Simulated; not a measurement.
Consider Ge₂Sb₂Te₅ in the Petrov stacking, Te–Sb–Te–Ge–Te–Te–Ge–Te–Sb along c, with Ge rather than Sb in the cation layers next to the van der Waals gap (space group P-3m1, No. 164; a = 4.2342 Å, c = 17.4364 Å).

Computed with plane-wave PAW DFT at the PBE-D3(BJ) level (unnamed code 420 eV), scalar-relativistic without spin-orbit coupling, earlier PAW set.

For the base:

```
Item                             Value
-----------------------------  -------
c/a ratio                        4.118
Shortest interatomic distance  2.832 Å
```

It is then changed as follows: a hydrostatic pressure of 3 GPa.

**Question.** Predict the new c/a ratio and shortest interatomic distance.

**Answer.** The c/a ratio shrinks by 0.089 (4.118 → 4.029); the shortest interatomic distance decreases by 0.0507 Å to 2.782 Å.

Load acts through the strain it causes; cell and atoms are relaxed under it. Stability against distortions was not tested. All final runs are without spin polarisation. The program warned that a D3 coordination switch lies within reach, so dispersion energies are less smooth here.
